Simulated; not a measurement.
**ZnO: response to strain**

Take ZnO in the wurtzite structure (space group P6_3mc, No. 186) as the base.

```
ZnO
1.0
    3.27948     0.00000     0.00000
   -1.63974     2.84011     0.00000
    0.00000     0.00000     5.29371
Zn O
2 2
Direct
  0.33333   0.66667   0.00146
  0.66667   0.33333   0.50146
  0.33333   0.66667   0.38054
  0.66667   0.33333   0.88054
```

Cartesian axes are those of the cell as printed.

Strains are applied to the cell and any free atomic positions relax.

Method: PBE/PAW, spin-orbit coupling left out.

Notes on the quantities. pressure: mean of the normal stresses, compression positive.

| variant | band gap | electron mass | shortest interatomic distance | pressure |
|---|---|---|---|---|
| base | 0.74 eV | 0.14 mₑ (at Γ) | 3.777 bohr | 0.00 GPa |
| uniaxial strain ε_xx = −3.00 % | 0.73 eV | (withheld) | (withheld) | (withheld) |
| uniaxial strain ε_xx = −2.40 % | 0.73 eV | 0.14 mₑ (at Γ) | 3.746 bohr | 3.25 GPa |
| uniaxial strain ε_xx = −1.80 % | 0.74 eV | 0.14 mₑ (at Γ) | 3.754 bohr | 2.41 GPa |
| uniaxial strain ε_xx = −1.20 % | 0.74 eV | 0.14 mₑ (at Γ) | 3.761 bohr | 1.59 GPa |
| uniaxial strain ε_xx = −0.60 % | 0.74 eV | 0.14 mₑ (at Γ) | 3.769 bohr | 0.78 GPa |

Q: Complete the table.

A: 
- uniaxial strain ε_xx = −3.00 %, electron mass: 0.14 mₑ along x, 0.14 mₑ along y, 0.14 mₑ along z (at Γ)
- uniaxial strain ε_xx = −3.00 %, shortest interatomic distance: 3.738 bohr
- uniaxial strain ε_xx = −3.00 %, pressure: 4.10 GPa

Masses are band curvatures over ±0.01 Å⁻¹ around the edge. No phonon test of stability was made.
